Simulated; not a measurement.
The reference is RbOH (space group P2_1/m, No. 11; a = 4.1471 Å, b = 4.1187 Å, c = 5.9585 Å, α = γ = 90.00°, β = 104.44°; a cell from a computed database, its experimental status unchecked).

The change: a hydrostatic pressure of 15 GPa.

Levels (PAW): PBEsol (420 eV, no spin-orbit coupling); HSE06 (420 eV, no spin-orbit coupling).

The geometry is relaxed with PBEsol.

PBEsol lowest conduction level above the VBM at special points: Γ 4.38 eV; B 4.61 eV; C₂ 5.38 eV

Question: Predict the lowest conduction level above the VBM at special points from HSE06.

Answer: The lowest conduction level above the VBM at special points goes from Γ 4.38 eV; B 4.61 eV; C₂ 5.38 eV to Γ 6.17 eV; B 6.39 eV; C₂ 7.22 eV.

Single points use the geometry relaxed with PBEsol. HSE06 gaps are upper bounds (no full band path). The levels and masses belong to the bands next to the band gap. Load acts through the strain it causes; cell and atoms are relaxed under it. Stability against distortions was not tested. No other phases were tried under pressure.
